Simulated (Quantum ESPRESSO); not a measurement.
## One base run on HfPd₅ (Cmmm, 6 atoms in the cell) and variants with one or two settings moved

```
CELL_PARAMETERS angstrom
      1.99716    -5.86215     0.00000
      1.99716     5.86215     0.00000
      0.00000     0.00000     3.98860
ATOMIC_POSITIONS crystal
  Hf 0.00000 0.00000 0.00000
  Pd 0.33658 0.66342 0.00000
  Pd 0.66342 0.33658 0.00000
  Pd 0.50000 0.50000 0.50000
  Pd 0.83417 0.16583 0.50000
  Pd 0.16583 0.83417 0.50000
```

Base run A: Quantum ESPRESSO 7.5 with PBEsol, GBRV 1.5 ultrasoft (PBESOL) pseudopotentials, self-consistent single point.

Its settings: ecutwfc = 40 Ry; ecutrho = 320 Ry; occupations = smearing; smearing = marzari-vanderbilt; degauss = 0.0099958 Ry; potentials = {Hf: hf_pbesol_v1.uspp.F.UPF, Pd: pd_pbesol_v1.4.uspp.F.UPF}; K_POINTS = automatic 5 5 5 0 0 0; conv_thr = 1e-11 Ry; mixing_beta = 0.3.

The starting cell comes from a database of computed structures (which also holds hypothetical and non-ambient phases and stackings), without a prior relaxation at this level. Spin polarisation is off. In the base run, with a pressure of about -4 GPa the cell is away from its equilibrium volume at this level.

ΔF is the free energy per atom less that of run A. A dash stands where there is no value to compare (another energy zero or no entropy term, no result, no spin, no clean gap, or a mesh too coarse for one). Total energies depend on the potentials, the functional and any Hubbard or dispersion term, so they are compared only between runs that share all of them.

Run A gave: pressure (GPa) -3.99; largest force (eV/Å) 0.071; k-points 27.

Runs:
- B: nbnd: default → 50
- C: lattice scaled by 0.985; ecutwfc: 40 Ry → 24 Ry; ecutrho: 320 Ry → 192 Ry
- D: K_POINTS: automatic 5 5 5 0 0 0 → automatic 2 2 2 0 0 0
- E: K_POINTS: automatic 5 5 5 0 0 0 → automatic 5 5 5 0 0 1
- F: degauss: 0.0099958 Ry → 0.0073499 Ry
- G: degauss: 0.0099958 Ry → 0.002205 Ry; K_POINTS: automatic 5 5 5 0 0 0 → automatic 4 4 4 0 0 0
- H: mixing_beta: 0.3 → 0.5
- I: pseudopotentials: {Hf: hf_pbesol_v1.uspp.F.UPF, Pd: pd_pbesol_v1.4.uspp.F.UPF} → {Hf: hf_pbe_v1.uspp.F.UPF, Pd: pd_pbe_v1.4.uspp.F.UPF}; input_dft: default → vdw-df2-b86r [rev-vdW-DF2]
- J: conv_thr: 1e-11 Ry → 1e-13 Ry
- K: mixing_beta: 0.3 → 0.5; mixing_mode: default → local-TF

Problem. What does run C change against A?

Solution. The free energy goes up by 3.39 eV/atom, the pressure goes from -3.99 to -203.5 GPa and the largest force goes from 0.071 to 0.352 eV/Å. The jumps in energy and pressure are artefacts of the cutoff: 24 Ry is far too low for these potentials, which raises the energy and adds a large spurious negative (Pulay) stress. Compressing the cell by itself would raise the pressure.

```
run  ΔF (meV/atom)  pressure (GPa)  largest force (eV/Å)  k-points
---  -------------  --------------  --------------------  --------
A             0.00           -3.99                 0.071        27
B             0.00           -3.99                 0.071        27
C           3393.0         -203.50                 0.352        27
D             58.0           -2.68                 0.216         6
E            -0.63           -4.06                 0.088        27
F            -0.15           -3.98                 0.074        27
G            -1.02           -4.00                 0.087        21
H             0.00           -3.99                 0.071        27
I                –            0.14                 0.045        27
J             0.00           -3.99                 0.071        27
K             0.00           -3.99                 0.071        27
```
